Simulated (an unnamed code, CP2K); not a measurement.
An unnamed-code input for a self-consistent single point of Mg2NiH4 (Imm2, 7 atoms in the cell) (DFT, PBEsol, plane waves, PAW files made with PBE):

Unnamed-code input:
```yaml
# Mg2NiH4
crystal:
  lattice:
    - [-2.262625, 3.164565, 2.291785]
    - [2.262625, -3.164565, 2.291785]
    - [2.262625, 3.164565, -2.291785]
  atoms:
    - { symbol: Mg, position: [0.759630, 0.509290, 0.250340] }
    - { symbol: Mg, position: [0.258950, 0.509290, 0.749660] }
    - { symbol: Ni, position: [0.038450, 0.038450, 0.000000] }
    - { symbol: H, position: [0.180650, 0.948600, 0.232050] }
    - { symbol: H, position: [0.716550, 0.948600, 0.767950] }
    - { symbol: H, position: [0.256880, 0.995430, 0.738550] }
    - { symbol: H, position: [0.256880, 0.518330, 0.261450] }
kpoints:
  mp_grid: { grid: [7, 7, 7] }
hamiltonian:
  xc: pbesol
  pseudopotentials: { paw: { folder: ./paw }, kind: paw }
scf:
  occupations: { method: fermi_dirac, width: 0.05 eV }
output:
  forces: true
  eigenvalues: true
  stress: true
```

Problem. Translate this input to CP2K.

Solution. This is the input that was run; spellings and numerical settings could be chosen otherwise. The cell is the same lattice, rotated so that A lies along x; force and stress components therefore refer to rotated axes.

```
&GLOBAL
  PROJECT scf
  RUN_TYPE ENERGY_FORCE
  PRINT_LEVEL LOW
&END GLOBAL
&FORCE_EVAL
  METHOD Quickstep
  STRESS_TENSOR ANALYTICAL
  &DFT
    BASIS_SET_FILE_NAME BASIS_MOLOPT
    POTENTIAL_FILE_NAME GTH_POTENTIALS
    &QS
      METHOD GPW
      EPS_DEFAULT 1E-11
    &END QS
    &MGRID
      CUTOFF 1000
      REL_CUTOFF 50
      NGRIDS 5
    &END MGRID
    &SCF
      SCF_GUESS ATOMIC
      EPS_SCF 1E-6
      MAX_SCF 100
      ADDED_MOS 8
      &DIAGONALIZATION
        ALGORITHM STANDARD
      &END DIAGONALIZATION
      &MIXING
        METHOD BROYDEN_MIXING
        ALPHA 0.2
        NBUFFER 8
        BETA 1
      &END MIXING
      &SMEAR ON
        METHOD FERMI_DIRAC
        ELECTRONIC_TEMPERATURE [K] 580.23
      &END SMEAR
    &END SCF
    &KPOINTS
      SCHEME MONKHORST-PACK 7 7 7
    &END KPOINTS
    &XC
      &XC_FUNCTIONAL
        &PBE
          PARAMETRIZATION PBESOL
        &END PBE
      &END XC_FUNCTIONAL
    &END XC
    &PRINT
      &MO
        EIGENVALUES T
        OCCUPATION_NUMBERS T
        NDIGITS 8
        FILENAME mo
        &EACH
          QS_SCF 0
        &END EACH
        ADD_LAST NUMERIC
      &END MO
      &MULLIKEN OFF
      &END MULLIKEN
    &END PRINT
  &END DFT
  &SUBSYS
    &CELL
      A 4.51511000 0.00000000 0.00000000
      B -2.18857700 3.94922200 0.00000000
      C -0.07913000 -2.61328900 3.68112500
      PERIODIC XYZ
    &END CELL
    &COORD
      SCALED
      Mg       0.75963000     0.50929000     0.25034000
      Mg       0.25895000     0.50929000     0.74966000
      Ni       0.03845000     0.03845000     0.00000000
      H        0.18065000     0.94860000     0.23205000
      H        0.71655000     0.94860000     0.76795000
      H        0.25688000     0.99543000     0.73855000
      H        0.25688000     0.51833000     0.26145000
    &END COORD
    &KIND Mg
      BASIS_SET DZVP-MOLOPT-SR-GTH-q10
      POTENTIAL GTH-PBE-q10
    &END KIND
    &KIND Ni
      BASIS_SET DZVP-MOLOPT-SR-GTH-q18
      POTENTIAL GTH-PBE-q18
    &END KIND
    &KIND H
      BASIS_SET DZVP-MOLOPT-SR-GTH-q1
      POTENTIAL GTH-PBE-q1
    &END KIND
  &END SUBSYS
  &PRINT
    &FORCES ON
    &END FORCES
    &STRESS_TENSOR ON
    &END STRESS_TENSOR
  &END PRINT
&END FORCE_EVAL
```

Basis, cutoffs, solver keys and any potentials are the target program's own. This input uses DFT PBEsol, GPW, DZVP-MOLOPT-SR-GTH basis, GTH-PBE potentials (GTH_POTENTIALS).

The starting cell comes from a database of computed structures (which also holds hypothetical and non-ambient phases and stackings), without a prior relaxation at this level.
